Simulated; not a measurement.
**What pressure −2 GPa does to MgO**

The reference is MgO in the rock salt structure (space group Fm-3m, No. 225; a = 4.254 Å).

The change: hydrostatic tension (pressure −2 GPa).

Level of theory: PBE (plane waves to 420 eV, PAW, no SOC). Γ-centred 13×13×13 mesh, Fermi–Dirac width 0.05 eV.

The density shrinks by 0.05 g/cm³ to 3.43 g/cm³ and the lattice parameter a grows by 0.0197 Å (4.254 Å → 4.273 Å). The enthalpy H = E + PV relative to the base's energy amounts to -0.12 eV/atom and the band gap decreases by 0.13 eV (4.46 eV → 4.33 eV). The gap character is still direct at Γ and the electron mass stays 0.34 mₑ (at Γ).

Load acts through the strain it causes; cell and atoms are relaxed under it. The electron masses come from finite differences of ±0.01 Å⁻¹. Stability against distortions was not tested.

The program is a code for electronic structure.
